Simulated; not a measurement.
The reference is AgI in the zinc blende structure (space group F-43m, No. 216; a = 6.628 Å).

Method: PBE/PAW, no spin-orbit coupling.

One change was made to it. Results:

The hole mass (degenerate bands, along [100]) becomes 0.18, 0.56, 0.56 mₑ (at Γ) (base: 0.22, 0.79, 0.79 mₑ (at Γ)); the electron mass goes from 0.18 mₑ (at Γ) to 0.15 mₑ (at Γ); the lattice parameter a shrinks by 0.431 Å (6.628 Å → 6.197 Å).

Problem. Which change produced these results?
A. pressure 30 GPa
B. pressure 4.2 GPa
C. pressure −2 GPa
D. pressure 9 GPa

Solution. D, pressure 9 GPa. For comparison, the electron mass in the other runs: pressure 30 GPa gives 0.14 mₑ (at Γ); pressure −2 GPa gives 0.19 mₑ (at Γ); pressure 4.2 GPa gives 0.16 mₑ (at Γ).

With I present, leaving out spin-orbit coupling can change the band edges. The levels and masses belong to the bands next to the band gap. Load acts through the strain it causes; cell and atoms are relaxed under it. Effective masses come from finite differences of ±0.01 Å⁻¹. Whether these cells are dynamically stable was not tested. Real AgI turns to a denser rock-salt phase already below 1 GPa; that phase was not computed, so the compressed zinc blende cells here are hypothetical.
